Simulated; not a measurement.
BAs under load (space group R3m): band-edge transport data

Here is the system:

```
AsB
1.0
    0.01640     2.38053     2.38053
    2.38053     0.01640     2.38053
    2.38053     2.38053     0.01640
B As
1 1
Direct
  0.00033   0.00033   0.00033
  0.24967   0.24967   0.24967
```

Calculation: PBE with spin-orbit coupling, rigid bands (plane waves, PAW). Condition of this run: biaxial stress in (111) of 3.2 GPa (compression positive) (the target of the relaxation). Cell: cell and atoms relaxed with PBEsol, then loaded as said.

```
Quantity                                                                                                                                                        Value
---------------------------------------------------------------------------------------------------------------------------------------  ----------------------------
band gap                                                                                                                                                      1.07 eV
electron conductivity mass (300 K, dilute)                                                                                                                    0.31 mₑ
hole conductivity mass (300 K, dilute)                                                                                                                        0.35 mₑ
effective density of states N_c (300 K)                                                                                                                   3.6e19 cm⁻³
effective density of states N_v (300 K)                                                                                                                   6.4e18 cm⁻³
density-of-states mass, electrons                                                                                                                             1.28 mₑ
density-of-states mass, holes                                                                                                                                 0.40 mₑ
Seebeck coefficient, n-type 1e19 cm⁻³, 300 K                                                                                                                -326 μV/K
best n-type power factor at 300 K for τ = 10 fs (best axis; densities from 1e16 to 1e21 cm⁻³ tried, whether or not they can be reached)  18.9 μW/(cm·K²) at 1e20 cm⁻³
Seebeck coefficient, p-type 1e19 cm⁻³, 300 K                                                                                                                 234 μV/K
best p-type power factor at 300 K for τ = 10 fs (best axis; densities from 1e16 to 1e21 cm⁻³ tried, whether or not they can be reached)   8.6 μW/(cm·K²) at 3e20 cm⁻³
```

Rigid bands; masses and Seebeck coefficients take one relaxation time τ for all states and one kind of carrier; polarons and phonon drag are left out. Geometry: cell and atoms relaxed with PBEsol.
